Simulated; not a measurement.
Cell of WTe2 on HfS2 (HfS2 octahedral (1T); WTe2 trigonal-prismatic (1H), a metastable form; the planes next to the gap being S below and Te above; facing atoms over hollows or bridges; layers strained to one cell), with its geometry taken from a PBE+D3(BJ) run:

```
CELL_PARAMETERS angstrom
      3.61773     0.00000     0.00000
     -1.80887     3.13305     0.00000
      0.00000     0.00000    27.62000
ATOMIC_POSITIONS crystal
  S  0.66667 0.33333 0.32570
  Hf 0.00000 0.00000 0.37829
  S  0.33333 0.66667 0.43109
  Te 0.00000 0.00000 0.54411
  W  0.33333 0.66667 0.60860
  Te 0.00000 0.00000 0.67311
```

All values below come from r2SCAN (plane waves to 500 eV, PAW). No spin–orbit coupling. Its k-point mesh 9×9×1, Fermi–Dirac width 0.01 eV. A dipole correction is on.

**Question.** Give the plane-averaged electrostatic potential energy of an electron along the normal (the smooth PAW potential), about its mean over the cell, from 5 Å under the lowest atom to 5 Å over the highest.

**Answer.** 
```
z (Å) | V (eV)
    4.092 | ############################## 4.04
    4.475 | ############################## 4.04
    4.731 | ############################## 4.04
    5.115 | ############################## 4.04
    5.371 | ############################## 4.04
    5.754 | ############################## 4.04
    6.010 | ############################## 4.04
    6.394 | ############################## 4.03
    6.777 | ############################## 4.01
    7.033 | ############################## 3.97
    7.416 | ############################## 3.79
    7.672 | ############################# 3.45
    8.056 | ########################### 1.98
    8.312 | ###################### -0.72
    8.695 | ############## -5.61
    9.079 | ########## -7.63
    9.335 | ######### -8.27
    9.718 | ######### -8.67
    9.974 | ###### -10.50
   10.358 | ## -12.45
   10.741 | ### -11.76
   10.997 | ####### -9.87
   11.380 | ######### -8.29
   11.636 | ########## -8.17
   12.020 | ############ -6.85
   12.276 | ############### -5.04
   12.659 | ####################### 0.06
   13.043 | ############################ 2.63
   13.299 | ############################ 2.97
   13.682 | ########################### 2.29
   13.938 | ######################### 0.77
   14.321 | ################# -3.47
   14.577 | ################# -3.51
   14.961 | ###################### -0.62
   15.344 | ################## -2.91
   15.600 | ############## -5.37
   15.984 | ############# -6.25
   16.240 | ######### -8.69
   16.623 | # -13.25
   16.879 |  -13.85
   17.263 | ###### -10.31
   17.646 | ############# -6.19
   17.902 | ############# -5.83
   18.285 | ################### -2.79
   18.541 | ###################### -0.63
   18.925 | ################### -2.62
   19.308 | ################## -3.41
   19.564 | ###################### -0.53
   19.948 | ########################### 2.39
   20.204 | ############################ 3.12
   20.587 | ############################# 3.58
   20.843 | ############################# 3.70
   21.226 | ############################## 3.77
   21.610 | ############################## 3.79
   21.866 | ############################## 3.80
   22.249 | ############################## 3.80
   22.505 | ############################## 3.80
   22.889 | ############################## 3.81
   23.145 | ############################## 3.81
   23.528 | ############################## 3.81
```
